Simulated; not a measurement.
For SnS (Cmcm, No. 63; start mp-1379; a low-density structure with a = 3.81, b = 12.15 and c = 5.79 Å under PBE, neither the measured Pnma phase nor the denser high-temperature phase that shares the space group Cmcm), PBE (PAW) gives:

| Property | Result |
|---|---|
| equilibrium volume per atom | 33.52 Å³/atom |
| formation enthalpy | -0.415 eV/atom |

What does PBE-D3(BJ) (PAW) give for the same quantities?


- equilibrium volume per atom: 29.44 Å³/atom (shrinks by 12 %)
- formation enthalpy: -0.388 eV/atom (moves by +0.027 eV/atom)

Changes are worked out from the printed values.

Unless a cell is named, each level is at its own relaxed cell (PBE 33.52, PBE-D3(BJ) 29.44 Å³/atom).

Levels without +SOC leave out spin–orbit coupling, which shifts energies and cells of such heavy elements.

Caveats: the relaxation could not lower the start's symmetry, so the cell can be a saddle point above a distorted one (PBE, PBE-D3(BJ)). The program's density-functional and Hartree–Fock values are scalar-relativistic unless marked +SOC, with PAW data made under PBE.

A start named mp-… is a Materials Project structure, which can be a computed phase never made.
